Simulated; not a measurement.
Starting geometry of a relaxation of a model of amorphous In24O38Zr, as a machine-learned potential (CHGNet) left it. It is a model cell: composition and starting density were chosen by hand, and all elements were melted together.

```xyz
63
Lattice="9.6175 0.0000 0.0000 0.0000 9.6175 0.0000 0.0000 0.0000 9.6175" Properties=species:S:1:pos:R:3 pbc="T T T"
In     0.8019     9.3291     3.1750
In     4.4295     2.0589     7.8614
In     6.8605     2.7432     1.3820
In     8.0233     2.6953     8.1527
In     0.4574     0.5967     6.4953
In     7.3887     9.1637     1.8961
In     3.3912     9.3465     5.7045
In     1.2180     4.2111     7.6200
In     2.5789     2.8060     4.7170
In     4.0254     4.8215     0.1591
In     4.2540     7.5192     2.9346
In     5.5013     4.5373     3.8872
In     6.3224     1.1007     4.6445
In     8.9317     3.9852     4.6342
In     7.3945     5.9916     1.3339
In     4.4874     8.1427     9.0519
In     3.7155     1.4778     2.0800
In     7.3028     7.4955     4.7612
In     0.5479     7.1648     0.0465
In     1.4309     6.2783     4.2895
In     3.9813     5.8880     6.4935
In     1.5312     0.8202     9.4332
In     7.1802     5.7835     7.4926
In     0.9327     3.5825     1.3723
O      2.4174     0.9670     7.4556
O      5.1863     8.7561     4.5774
O      7.9890     1.0797     6.7810
O      1.2205     4.1473     3.4882
O      7.0894     3.0549     4.2150
O      3.5543     7.8535     7.1523
O      3.4525     3.9663     7.6749
O      7.5956     7.7889     6.8375
O      8.4595     5.9819     9.1742
O      1.1468     8.7066     5.2788
O      3.3509     0.0073     0.6005
O      2.6570     0.8040     3.8681
O      2.1064     7.6650     2.9018
O      3.8011     5.8873     4.2751
O      4.5549     1.6910     5.7682
O      5.5183     0.2219     8.1046
O      3.0149     3.0266     0.7515
O      7.7946     1.0811     0.2316
O      1.8285     5.6034     6.2235
O      4.0978     3.1181     3.4020
O      8.9003     6.0851     4.3397
O      5.2344     6.0058     8.3101
O      0.4124     2.7252     8.9024
O      6.1029     3.1071     8.8899
O      5.7572     4.5927     1.6885
O      9.2403     8.0726     1.7114
O      8.5829     4.3013     6.8647
O      5.8861     1.1067     2.3859
O      6.4936     7.2184     2.7937
O      0.1409     8.9945     8.4851
O      8.4853     4.0541     1.8073
O      1.6020     5.3358     9.6162
O      8.0600     9.4772     3.9515
O      0.7933     2.6647     5.8127
O      0.9218     1.3472     1.7680
O      6.1197     5.6897     5.5809
O      6.6540     8.0577     0.2035
O      4.0128     6.7836     0.9807
Zr     7.4460     9.2167     8.2970
```

These are PBE, scalar-relativistic without spin-orbit coupling (plane waves to 420 eV, PAW) values and carry that method's errors. Sampling: the zone centre alone; Fermi-Dirac width 0.02 eV; no spin polarisation. The cell may change its shape at fixed volume.

Neighbours within In-In 3.12 Å, In-O 2.64 Å, In-Zr 3.27 Å, O-O 1.58 Å, O-Zr 2.65 Å, Zr-Zr 3.41 Å count as bonded. Two cations that share two anions don't count as bonded, nor two that share one unless they lie closer than In-In 3.04 Å, In-Zr 3.18 Å, Zr-Zr 3.32 Å.

### Question
What does the relaxation do?

### Answer
The energy falls by 22 meV/atom in 34 steps, and the largest force component goes from 0.32 to 0.029 eV/Å. The run converged. Stress components of up to 0.4 GPa stay. Mean coordination at one set of cut-offs (metal atoms count anions alone where O, N, F or Cl are present): In 5.38 to 5.50, O 3.55 to 3.63, Zr 6.00 to 6.00.

### Question
Which 6 atoms move most, and how (Å, apart from the cell's own change and a common shift)?

### Answer

| atom | dx | dy | dz |
|---|---|---|---|
| O41 | 1.51 | -0.29 | -0.44 |
| O58 | -0.38 | -0.54 | -1.06 |
| O48 | 0.44 | 0.40 | -0.81 |
| O55 | -0.17 | -0.19 | -0.95 |
| O43 | 0.13 | -0.80 | -0.43 |
| In5 | -0.41 | -0.21 | -0.61 |
